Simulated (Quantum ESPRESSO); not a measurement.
**Predicting one run from its neighbours: the energy of slabs against their depth, a (001) slab of SrO (cut from a parent of space group no. 225; 8 atoms in the cell)**

```yaml
crystal:
  lattice:
    - [3.63043, 0.00000, 0.00000]
    - [-3.63043, 3.63043, 0.00000]
    - [0.00000, 0.00000, 21.70131]
  atoms:
    - { symbol: O, position: [0.00000, 0.50000, 0.44085] }
    - { symbol: O, position: [0.00000, 0.00000, 0.32256] }
    - { symbol: O, position: [0.00000, 0.50000, 0.67744] }
    - { symbol: O, position: [0.00000, 0.00000, 0.55915] }
    - { symbol: Sr, position: [0.00000, 0.00000, 0.44085] }
    - { symbol: Sr, position: [0.00000, 0.50000, 0.32256] }
    - { symbol: Sr, position: [0.00000, 0.00000, 0.67744] }
    - { symbol: Sr, position: [0.00000, 0.50000, 0.55915] }
```
(The smallest cell of the table.)

Method: PBEsol, GBRV 1.5 ultrasoft (PBESOL) pseudopotentials (plane waves; Quantum ESPRESSO 7.5).

Base settings: ecutwfc = 40 Ry; ecutrho = 200 Ry; occupations = smearing; smearing = fermi-dirac; degauss = 0.0036749 Ry; potentials = {O: o_pbesol_v1.2.uspp.F.UPF, Sr: sr_pbesol_v1.uspp.F.UPF}; K_POINTS = automatic 4 4 1 0 0 0; conv_thr = 1e-09 Ry; mixing_beta = 0.4.

The starting cell has typed, rounded lattice constants, without a prior relaxation at this level. The slab is cut from that crystal, and its faces are unrelaxed. Its lattice was rescaled by up to half a per cent. Spin polarisation is off, though cut faces can carry moments; a gap of a slab can lie between surface states.

Deep slabs follow E = 2Aγ + N·e, so a straight line through E against N gives the surface energy without a separate bulk run; a round N·e is taken off to keep the numbers short. The area A is 13.180 Å².

| atoms N | E − N·(-697.612 eV) (eV) |
|---|---|
| 8 | 0.6631 |
| 12 | 0.4967 |
| 16 | ? |
| 20 | 0.1633 |
| 24 | -0.0035 |

Problem. Fit the line to the 4 rows given and predict the withheld one.

Solution. Means: x̄ = 16.000, ȳ = 0.32990. Σ(x − x̄)(y − ȳ) = -6.666 and Σ(x − x̄)² = 160.0, so b = -0.04166 and a = ȳ − b·x̄ = 0.99646; γ = a/2A = 0.606 J/m² (unrelaxed) and e = -697.6537 eV per atom. The largest residual of the fitted rows is 0.00016. At x = 16 the line gives 0.3299 eV. The run gave 0.3300 eV, a miss of 0.0001 eV. The table is a window of a longer ladder. The rows were chosen because the form fits them, the withheld one included, so this shows the method and is no test of the form.
